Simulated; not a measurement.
Output of an unnamed-code run (abridged):

```
WARN basis.ecutwfc = 420 eV, the default
WARN dft: RAYON_NUM_THREADS=1 ignored (pool sized by the plan → 1); use --threads N
Pseudopotentials: kind: paw
Pseudopotential: Ti, paw, valence charge 12
Pseudopotential: C, paw, valence charge 4
Crystal: 24 atoms, lattice volume = 570.945 Å³
Basis set: ecut = 420 eV, 11231 PW (Γ), exchange–correlation on 60×90×300 points (8 copies of the dense FFT grid, shifted against one another)
Bands: 120, of which v1, the nominal top of the filled ones, is band 96 counted from 1 (95 counted from 0)
Symmetry: 16 space group operations
Space group: Pmmn (ITA 59), of the structure as read, at distance tolerance 8.3e-5 Å
k-points: 9 of 20
Initial density: superposition of atomic densities (neutral atoms: chi_scale 0, normalization atom)
Initial wavefunctions: pseudopotential atomic-orbital guess
Eigensolver: davidson
Functional: x = pbe(κ = 0.804, μ = 0.2195149727645171), c = pbe(β = 0.06672455060314922)
SCF iter   1: F=—  HF=-33051.450896 eV  |F-HF|=—  |Δ(HF+E_count)|=         —  Δρ=1.34e-1  dr2=1.83e2  ethr=3.10e-3  ⟨swp⟩=7.0  Hψ=5323  notcnv=0
all-band conjugate gradients solve this SCF's bands
preconditioner: auto → LDOS
SCF iter   2: F=—  HF=-33321.541920 eV  |F-HF|=—  |Δ(HF+E_count)|=    2.70e2  S|Δr|=    0.00e0  Δρ=4.83e-1  dr2=4.40e3  ethr=3.10e-3  ⟨swp⟩=15.9  Hψ=9620  notcnv=0  defer=144  recentre
SCF iter   3: F=—  HF=-33024.165428 eV  |F-HF|=—  |Δ(HF+E_count)|=    2.97e2  S|Δr|=    0.00e0  Δρ=6.83e-2  dr2=6.12e1  ethr=3.10e-3  ⟨swp⟩=12.0  Hψ=5843  notcnv=0  defer=104
SCF iter   4: F=—  HF=-33015.761062 eV  |F-HF|=—  |Δ(HF+E_count)|=    8.40e0  S|Δr|=    0.00e0  Δρ=2.68e-2  dr2=1.33e1  ethr=3.10e-3  ⟨swp⟩=6.4  Hψ=2817  notcnv=0  defer=136
SCF iter   5: F=—  HF=-33014.789090 eV  |F-HF|=—  |Δ(HF+E_count)|=   9.72e-1  S|Δr|=    0.00e0  Δρ=1.24e-2  dr2=3.81e0  ethr=3.10e-3  ⟨swp⟩=4.3  Hψ=1714  notcnv=0  defer=125
SCF iter   6: F=—  HF=-33014.415377 eV  |F-HF|=—  |Δ(HF+E_count)|=   3.74e-1  S|Δr|=    0.00e0  Δρ=2.81e-3  dr2=2.22e-1  ethr=1.98e-3  ⟨swp⟩=4.3  Hψ=1326  notcnv=0  defer=128
SCF iter   7: F=—  HF=-33014.397226 eV  |F-HF|=—  |Δ(HF+E_count)|=   1.82e-2  S|Δr|=    0.00e0  Δρ=2.46e-3  dr2=6.37e-2  ethr=1.15e-4  ⟨swp⟩=3.4  Hψ=2098  notcnv=0  defer=128
SCF iter   8: F=—  HF=-33014.387988 eV  |F-HF|=—  |Δ(HF+E_count)|=   9.24e-3  S|Δr|=    0.00e0  Δρ=7.75e-4  dr2=1.29e-2  ethr=3.32e-5  ⟨swp⟩=2.7  Hψ=1662  notcnv=0  defer=126
SCF iter   9: F=—  HF=-33014.387169 eV  |F-HF|=—  |Δ(HF+E_count)|=   8.19e-4  S|Δr|=    0.00e0  Δρ=3.26e-4  dr2=3.14e-3  ethr=6.71e-6  ⟨swp⟩=1.8  Hψ=1138  notcnv=0  defer=126
SCF iter  10: F=—  HF=-33014.387139 eV  |F-HF|=—  |Δ(HF+E_count)|=   3.01e-5  S|Δr|=    0.00e0  Δρ=8.42e-5  dr2=8.91e-5  ethr=1.64e-6  ⟨swp⟩=2.4  Hψ=1212  notcnv=0  defer=126
SCF iter  11: F=—  HF=-33014.387032 eV  |F-HF|=—  |Δ(HF+E_count)|=   1.07e-4  S|Δr|=    0.00e0  Δρ=4.12e-5  dr2=2.14e-5  ethr=4.64e-8  ⟨swp⟩=2.9  Hψ=1794  notcnv=0  defer=126
SCF iter  12: F=—  HF=-33014.387032 eV  |F-HF|=—  |Δ(HF+E_count)|=   5.06e-7  S|Δr|=    0.00e0  Δρ=1.17e-5  dr2=1.60e-6  ethr=1.11e-8  ⟨swp⟩=2.0  Hψ=1215  notcnv=0  defer=126
SCF iter  13: F=—  HF=-33014.387032 eV  |F-HF|=—  |Δ(HF+E_count)|=   6.97e-8  S|Δr|=    0.00e0  Δρ=3.86e-6  dr2=1.16e-7  ethr=8.33e-10  ⟨swp⟩=2.9  Hψ=1371  notcnv=0  defer=126
SCF iter  14: F=-33014.387032 eV  HF=-33014.387032 eV  |F-HF|=3.14e-9  |Δ(HF+E_count)|=   7.75e-9  S|Δr|=    0.00e0  Δρ=7.15e-7  dr2=4.84e-9  ethr=5.21e-11  ⟨swp⟩=22.0  Hψ=7075  notcnv=0
SCF 1 converged in 14 iterations: F = -33014.387032 eV  dr2 = 4.84e-9
SCF converged after 14 iterations
Stability not checked (fill_not_monotonic)
Free energy (F): -33014.387032 eV
Harris-Foulkes:  -33014.387032 eV  (|F-HF|=3.14e-9)
Internal energy: -33014.360730 eV  (E = F + TS)
E sigma→0 (E₀):  -33014.378264 eV
Entropy (-TS):   -0.026301 eV (-1.096 meV/atom)
Fermi energy:    4.286603 eV
--- Per-component energies (eV) ---
  E_band       = -3334.596614
  E_kinetic    = 4371.535281
  E_local      = -162707.212598  (includes V_loc(G=0)·N_el)
  E_nonlocal   = 1002.280868
  E_hartree    = 79299.727091
  E_xc         = -1961.095874
  E_vxc        = -2445.607773  (∫ρ·V_xc dr)
  E_paw        = -13690.731491  (= ΣΔE_a)
  E_vpaw       = -2155.029294  (= ΣTr[D̂ρ^β])
  E_aug_tail   = -0.000711  (compensation charges beyond the density's cutoff)
  E_ewald      = 60671.136703
  E_smearing   = -0.026301  (= −TS)
  E_closure    = -0.000000  (closes the sum)
  Σ components = -33014.387032   (vs F -33014.387032, Δ=0.00e0)
--- Forces (eV/Å), atoms counted from 1 ---
  atom   1  Ti     0.00000000     0.00000000    -0.48442418
  atom   2  Ti     0.00000000     0.00000000     2.30411444
  atom   3  Ti     0.00000000     0.00000000    -0.48442418
  atom   4  Ti     0.00000000     0.00000000     2.30411444
  atom   5  Ti     0.00000000     0.00000000    -0.31726532
  atom   6  Ti    -0.00000000     0.00000000     0.31726532
  atom   7  Ti     0.00000000     0.00000000    -0.31726532
  atom   8  Ti    -0.00000000     0.00000000     0.31726532
  atom   9  Ti    -0.00000000     0.00000000    -2.30411444
  atom  10  Ti    -0.00000000     0.00000000     0.48442418
  atom  11  Ti    -0.00000000     0.00000000    -2.30411444
  atom  12  Ti    -0.00000000     0.00000000     0.48442418
  atom  13  C      0.00000000    -0.00000000    -0.50522865
  atom  14  C      0.00000000    -0.00000000    -1.61965825
  atom  15  C      0.00000000     0.00000000    -0.50522865
  atom  16  C     -0.00000000     0.00000000    -1.61965825
  atom  17  C      0.00000000    -0.00000000     0.02702863
  atom  18  C      0.00000000    -0.00000000    -0.02702863
  atom  19  C      0.00000000     0.00000000     0.02702863
  atom  20  C      0.00000000     0.00000000    -0.02702863
  atom  21  C      0.00000000    -0.00000000     1.61965825
  atom  22  C     -0.00000000    -0.00000000     0.50522865
  atom  23  C      0.00000000     0.00000000     1.61965825
  atom  24  C     -0.00000000    -0.00000000     0.50522865
  max |Σ_I F_I| component: 2.22e-16 eV/Å
--- Stress (GPa, compression-positive) ---
       -6.268892      -0.000000       0.000000
       -0.000000       1.842956       0.000000
        0.000000       0.000000      -2.600939
  P = ⅓ Tr σ = -2.3423 GPa (-23.423 kbar)
  The stress holds the Pulay correction. Without it, at fixed plane waves, as pw.x and ABINIT print it: P = -2.4363 GPa
--- Band table (eV; the first three rows and the last of 9) ---
  k-point 0: bands = ["-52.7870", "-52.7870", "-52.7622", "-52.7622", "-52.3475", "-52.2944", "-52.2916", "-52.2916", "-52.1630", "-52.1604", "-52.1410", "-52.1410", "-29.2652", "-29.2652", "-29.2582", "-29.2561", "-29.2314", "-29.2314", "-29.0219", [...]
  k-point 1: bands = ["-52.7834", "-52.7834", "-52.7658", "-52.7658", "-52.3413", "-52.3063", "-52.2920", "-52.2855", "-52.1600", "-52.1573", "-52.1447", "-52.1432", "-29.2542", "-29.2522", "-29.2393", "-29.2379", "-29.2268", "-29.2262", "-29.0582", [...]
  k-point 2: bands = ["-52.7746", "-52.7746", "-52.7746", "-52.7746", "-52.3254", "-52.3254", "-52.2872", "-52.2872", "-52.1525", "-52.1525", "-52.1501", "-52.1501", "-29.2450", "-29.2450", "-29.2434", "-29.2434", "-29.1445", "-29.1445", "-29.1443", [...]
  k-point 8: bands = ["-52.7741", "-52.7741", "-52.7741", "-52.7741", "-52.3105", "-52.3105", "-52.2986", "-52.2986", "-52.1539", "-52.1539", "-52.1531", "-52.1531", "-29.2499", "-29.2499", "-29.2493", "-29.2493", "-29.1458", "-29.1458", "-29.1456", [...]
```

The structure:

```
CELL_PARAMETERS angstrom
      4.31758     0.00000     0.00000
      0.00000     6.10598     0.00000
      0.00000     0.00000    21.65700
ATOMIC_POSITIONS crystal
  Ti 0.00000 0.62500 0.39393
  Ti 0.50000 0.37500 0.32322
  Ti 0.00000 0.12500 0.39393
  Ti 0.50000 0.87500 0.32322
  Ti 0.00000 0.12500 0.53536
  Ti 0.50000 0.87500 0.46464
  Ti 0.00000 0.62500 0.53536
  Ti 0.50000 0.37500 0.46464
  Ti 0.00000 0.62500 0.67678
  Ti 0.50000 0.37500 0.60607
  Ti 0.00000 0.12500 0.67678
  Ti 0.50000 0.87500 0.60607
  C  0.00000 0.87500 0.32322
  C  0.50000 0.12500 0.39393
  C  0.00000 0.37500 0.32322
  C  0.50000 0.62500 0.39393
  C  0.00000 0.37500 0.46464
  C  0.50000 0.62500 0.53536
  C  0.00000 0.87500 0.46464
  C  0.50000 0.12500 0.53536
  C  0.00000 0.87500 0.60607
  C  0.50000 0.12500 0.67678
  C  0.00000 0.37500 0.60607
  C  0.50000 0.62500 0.67678
```

### Question
Write an input that gives this output.

### Answer
Other spellings and defaults could give the same log, and not every line can be read from it. The input that was run (DFT, PBE, plane waves, PAW files):

Unnamed-code input:
```yaml
crystal:
  lattice:
    - [4.317579, 0.000000, 0.000000]
    - [0.000000, 6.105979, 0.000000]
    - [0.000000, 0.000000, 21.657000]
  atoms:
    - { symbol: Ti, position_ang: [0.000000, 3.816237, 8.531407] }
    - { symbol: Ti, position_ang: [2.158790, 2.289742, 6.999997] }
    - { symbol: Ti, position_ang: [0.000000, 0.763247, 8.531407] }
    - { symbol: Ti, position_ang: [2.158790, 5.342732, 6.999997] }
    - { symbol: Ti, position_ang: [0.000000, 0.763247, 11.594205] }
    - { symbol: Ti, position_ang: [2.158790, 5.342732, 10.062795] }
    - { symbol: Ti, position_ang: [0.000000, 3.816237, 11.594205] }
    - { symbol: Ti, position_ang: [2.158790, 2.289742, 10.062795] }
    - { symbol: Ti, position_ang: [0.000000, 3.816237, 14.657003] }
    - { symbol: Ti, position_ang: [2.158790, 2.289742, 13.125593] }
    - { symbol: Ti, position_ang: [0.000000, 0.763247, 14.657003] }
    - { symbol: Ti, position_ang: [2.158790, 5.342732, 13.125593] }
    - { symbol: C, position_ang: [0.000000, 5.342732, 6.999997] }
    - { symbol: C, position_ang: [2.158790, 0.763247, 8.531407] }
    - { symbol: C, position_ang: [0.000000, 2.289742, 6.999997] }
    - { symbol: C, position_ang: [2.158790, 3.816237, 8.531407] }
    - { symbol: C, position_ang: [0.000000, 2.289742, 10.062795] }
    - { symbol: C, position_ang: [2.158790, 3.816237, 11.594205] }
    - { symbol: C, position_ang: [0.000000, 5.342732, 10.062795] }
    - { symbol: C, position_ang: [2.158790, 0.763247, 11.594205] }
    - { symbol: C, position_ang: [0.000000, 5.342732, 13.125593] }
    - { symbol: C, position_ang: [2.158790, 0.763247, 14.657003] }
    - { symbol: C, position_ang: [0.000000, 2.289742, 13.125593] }
    - { symbol: C, position_ang: [2.158790, 3.816237, 14.657003] }
kpoints:
  mp_grid: { grid: [5, 4, 1] }
hamiltonian:
  xc: pbe
  pseudopotentials: { paw: { folder: ./paw }, kind: paw }
scf:
  occupations: { method: cold, width: 0.136 }
output:
  forces: true
  eigenvalues: true
  stress: true
```

The starting cell comes from a database of computed structures (which also holds hypothetical and non-ambient phases and stackings), without a prior relaxation at this level. The slab is cut from that crystal, and its faces are unrelaxed. Its lattice was rescaled in the plane by a random factor within 2.5 % of one. Spin polarisation is off. Forces in this geometry exceed 1 eV/Å.

The unnamed code is a first-principles code.
